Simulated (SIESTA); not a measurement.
Converging the k-point mesh at a smearing width of 0.02 eV: Sc (P-3m1, 2 atoms in the cell)

```yaml
crystal:
  lattice:
    - [1.65996, -2.87514, 0.00000]
    - [1.65996, 2.87514, 0.00000]
    - [0.00000, 0.00000, 5.28581]
  atoms:
    - { symbol: Sc, position: [0.33333, 0.66667, 0.25946] }
    - { symbol: Sc, position: [0.66667, 0.33333, 0.75000] }
```

Method: GGA PBE, numerical atomic orbitals DZP, PseudoDojo PBE standard norm-conserving potentials (rewritten from UPF to PSML) (SIESTA 5.4.2).

Base settings: XC.functional = GGA; XC.authors = PBE; potentials = PseudoDojo PBE standard; PAO.BasisSize = DZP; PAO.EnergyShift = 0.01 Ry; MeshCutoff = 400 Ry; kgrid.MonkhorstPack = 6 6 3; OccupationFunction = FD; ElectronicTemperature = 0.1 eV; MaxSCFIterations = 150.

In this ladder: ElectronicTemperature = 0.02 eV.

Only quantities that move along the ladder and can be compared are tabulated.

The starting cell has typed, rounded lattice constants, without a prior relaxation at this level. Its lattice was rescaled by up to half a per cent. One atom was moved a little off its site on purpose. Values carry the incompleteness of an atom-centred basis. Without a gap this mesh is coarse (it stands for a supercell whose shortest vector is 16 Å).

| kgrid.MonkhorstPack | free energy less the last step's (meV/atom) | pressure (GPa) | largest difference of a force vector from the last step's (eV/Å) |
|---|---|---|---|
| 4 4 2 | -4.25 | -2.09 | 0.022 |
| 5 5 3 | 21.51 | -2.15 | 0.029 |
| 6 6 3 | 6.82 | -2.85 | 0.015 |
| 7 7 4 | -5.16 | -2.86 | 0.004 |
| 9 9 5 | 0.02 | -2.61 | 0.006 |
| 10 10 6 | 1.09 | -2.65 | 0.002 |
| 12 12 7 | -0.42 | -2.66 | 0.002 |
| 15 15 8 | 0.12 | -2.66 | 0.002 |
| 18 18 10 | 0.16 | -2.65 | 0.000 |
| 22 22 12 | 0.02 | -2.66 | 0.000 |
| 27 27 15 | 0.00 | -2.66 | 0.000 |

Coarsest kgrid.MonkhorstPack that holds the forces within 0.01 eV/Å of the last step, with all finer ones: 7 7 4; the step before is off by 0.015 eV/Å.

Coarsest kgrid.MonkhorstPack that holds the free energy within 0.5 meV/atom of the last step, with all finer ones: 12 12 7; the step before is off by 1.1 meV/atom.

Coarsest kgrid.MonkhorstPack that holds the pressure within 0.1 GPa of the last step, with all finer ones: 9 9 5; the step before is off by 0.20 GPa.

Two neighbours can agree and both be off: 4 4 2 and 5 5 3 differ by 0.06 GPa in the pressure, yet lie about 0.51 GPa from the last step.
